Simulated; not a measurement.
Start of a relaxation of zinc blende AlAs, (001) cell, strained to InAs -1.0% (held in plane at the lattice of InAs strained by -1 %):

```yaml
crystal:
  lattice:
    - [4.33397, 0.00000, 0.00000]
    - [0.00000, 4.33397, 0.00000]
    - [0.00000, 0.00000, 5.44156]
  atoms:
    - { symbol: Al, position: [0.00000, 0.00000, 0.00000] }
    - { symbol: As, position: [0.50000, 0.00000, 0.25000] }
    - { symbol: Al, position: [0.50000, 0.50000, 0.50000] }
    - { symbol: As, position: [0.00000, 0.50000, 0.75000] }
```

Computed with PBE (plane waves to 420 eV, PAW). No spin–orbit coupling. Its k-point mesh 7×7×6, Fermi–Dirac width 0.01 eV.

Held fixed: cell quantities a, b, angles; free forces relaxed under 0.01 eV/Å.

**Question.** What does it relax into, and how much energy is released?

**Answer.** The energy falls by 0.010 eV, and the end has space group I-4m2, which the start had and the run cannot lower.

```yaml
crystal:
  lattice:
    - [4.33397, 0.00000, 0.00000]
    - [0.00000, 4.33397, 0.00000]
    - [0.00000, 0.00000, 5.31813]
  atoms:
    - { symbol: Al, position: [0.00000, 0.00000, 0.00000] }
    - { symbol: As, position: [0.50000, 0.00000, 0.25000] }
    - { symbol: Al, position: [0.50000, 0.50000, 0.50000] }
    - { symbol: As, position: [0.00000, 0.50000, 0.75000] }
```
